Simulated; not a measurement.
Base system: CdGa2Se4 (space group I-4, No. 82).

```xyz
7
Lattice="-2.8631 2.8631 5.3905 2.8631 -2.8631 5.3905 2.8631 2.8631 -5.3905" Properties=species:S:1:pos:R:3 pbc="T T T"
Se     1.5862     1.4632     1.5078
Se     1.4632     4.1401    -1.5078
Se     1.2769     1.3999     6.8983
Se     1.3999    -1.2769     3.8827
Ga     0.0000     2.8631     2.6952
Ga     0.0000     0.0000     5.3905
Cd     0.0000     0.0000     0.0000
```

Cartesian axes are those of the cell as printed.

All numbers come from PBEsol, PAW, 420 eV (no SOC).

For the base:

The width of the top valence band comes out as 0.88 eV.

It is then changed as follows: biaxial strain +1.50 %, plane normal [001], relaxed out of plane (Cartesian); in-plane vectors clamped, the third vector and the atoms free.

Q: Estimate the effect on the width of the top valence band, in-plane stress and out-of-plane strain.

A: The width of the top valence band decreases by 0.05 eV (0.88 eV → 0.83 eV); the mean in-plane stress (compression positive) is -0.6 GPa; the out-of-plane strain comes out as -1.74 %.

The levels and masses belong to the bands next to the band gap. No phonon test of stability was made.
